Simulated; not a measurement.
A structure of GaN-ML on TaS2 (TaS2 trigonal-prismatic (1H); facing atoms over hollows or bridges; GaN-ML a predicted or substrate-bound sheet, here free; layers strained to one cell) off equilibrium:

```
CELL_PARAMETERS angstrom
      3.31285     0.00000     0.00000
     -1.65642     2.86901     0.00000
      0.00000     0.00000    24.49000
ATOMIC_POSITIONS crystal
  S  0.66667 0.33333 0.36750
  Ta 0.33333 0.66667 0.43160
  S  0.66667 0.33333 0.49571
  Ga 0.00000 0.00000 0.63250
  N  0.33333 0.66667 0.63250
```

The numbers are results of PBE+D3(BJ) (plane waves to 420 eV, PAW), not measurements. Scalar-relativistic, without spin–orbit coupling; the runs are not spin-polarised. Its k-point mesh 15×15×1, Fermi–Dirac width 0.05 eV. A dipole correction is on.

Q: What forces act on the atoms (eV/Å, in the order given)?

A: 
| atom | Fx | Fy | Fz |
|---|---|---|---|
| S1 | 0.000 | 0.000 | 0.079 |
| Ta2 | 0.000 | 0.000 | 0.027 |
| S3 | 0.000 | 0.000 | -0.023 |
| Ga4 | 0.000 | 0.000 | -0.166 |
| N5 | 0.000 | 0.000 | 0.084 |
